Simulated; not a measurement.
This concerns the reaction energy. Reaction: 1/3 Ca(TiS2)4 (P-3m1) + Ca (fcc) → 4/3 CaTiS2 (P-3m1). The sign is products less reactants.

CaTiS2 (P-3m1), 4 atoms in the cell; this is a structure built by hand that this text hasn't matched to a measured one; metallic (partly filled levels) with PBE; spin state with PBE: run without spin, k-point mesh 12×12×6 on the run's own vectors.
```yaml
crystal:
  lattice:
    - [3.64734, 0.00000, 0.00000]
    - [-1.82367, 3.15869, 0.00000]
    - [0.00000, 0.00000, 6.54778]
  atoms:
    - { symbol: Ti, position: [0.00000, 0.00000, 0.00000] }
    - { symbol: S, position: [0.33333, 0.66667, 0.21996] }
    - { symbol: S, position: [0.66667, 0.33333, 0.78004] }
    - { symbol: Ca, position: [0.00000, 0.00000, 0.50000] }
```

Ca(TiS2)4 (P-3m1), 13 atoms in the cell; this is a structure built by hand that this text hasn't matched to a measured one; metallic (partly filled levels) with PBE; spin state with PBE: run without spin, k-point mesh 6×6×6 on the run's own vectors.
```yaml
crystal:
  lattice:
    - [0.00000, 0.00000, 6.95471]
    - [6.84999, 0.00000, 0.00000]
    - [-3.42500, 5.93227, 0.00000]
  atoms:
    - { symbol: Ti, position: [0.00000, 0.00000, 0.00000] }
    - { symbol: S, position: [0.20946, 0.16712, 0.33425] }
    - { symbol: S, position: [0.79760, 0.33333, 0.66667] }
    - { symbol: Ti, position: [0.00000, 0.00000, 0.50000] }
    - { symbol: S, position: [0.20946, 0.16712, 0.83288] }
    - { symbol: S, position: [0.79054, 0.33425, 0.16712] }
    - { symbol: Ti, position: [0.00000, 0.50000, 0.50000] }
    - { symbol: S, position: [0.20946, 0.66575, 0.83288] }
    - { symbol: S, position: [0.79054, 0.83288, 0.16712] }
    - { symbol: Ti, position: [0.00000, 0.50000, 0.00000] }
    - { symbol: S, position: [0.20240, 0.66667, 0.33333] }
    - { symbol: S, position: [0.79054, 0.83288, 0.66575] }
    - { symbol: Ca, position: [0.50000, 0.00000, 0.00000] }
```

Ca (fcc, Fm-3m), 1 atom in the cell, k-point mesh 18×18×18 on the run's own vectors. Conventional cell: a = 5.5264 Å, b = 5.5264 Å, c = 5.5264 Å, α = 90.00°, β = 90.00°, γ = 90.00°.

Computed with an electronic-structure code (plane waves, PAW), the program's default PAW set, cutoff 420 eV, 500 eV for r2SCAN. The structures are at rest with PBE; other levels are single points on them. Neutral cells; Fermi-Dirac smearing of at most 0.10 eV in the solids, energies taken to zero width. The lattices are those relaxed with PBE, so at other levels the solids can be strained, which adds to the spread. A dispersion term (D3(BJ), or D4 for r2SCAN) was computed beside these levels and is taken off wherever the name lacks it. Static lattices, no vibrational contributions. No structure search was made; lower ones may exist.

What is the computed value (PBE)?

-1.81 eV, for 1/3 Ca(TiS2)4 (P-3m1) + Ca (fcc) → 4/3 CaTiS2 (P-3m1).

How does the value move with the functional?


```
Method  value (eV)  less PBE
------  ----------  --------
r2SCAN       -2.09     -0.28
```

The levels shown span 0.28 eV, from r2SCAN (-2.09) to PBE (-1.81).

The program is a first-principles code.
